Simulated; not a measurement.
CsCl-type SrO (model structure), treated with PBE-D3(BJ) (PAW).

Numerical settings: plane-wave cutoff 500 eV, 14×14×14 k mesh, Fermi–Dirac smearing 0.05 eV, scalar-relativistic PAW data made under PBE.

Cell (relaxed at this level):

```
SrO
1.0
    3.10037     0.00000     0.00000
    0.00000     3.10037     0.00000
    0.00000     0.00000     3.10037
Sr O
1 1
Direct
  0.00000   0.00000   0.00000
  0.50000   0.50000   0.50000
```

Task: Estimate the band gap that the calculation returns.

Result: 
- band gap: 2.80 eV (on the SCF k mesh)

Note: the relaxation could raise the start's symmetry but not lower it, so the cell can be a saddle point.

Spin–orbit coupling is not included.

Static lattice: no zero-point or thermal effects.

Computing time: about 20 core-seconds (a rough figure).

A model structure was made by putting elements into a prototype or built by hand; it is no filed structure, need not be a known phase, and can be a saddle point held by its symmetry.

The program is a code for electronic structure.
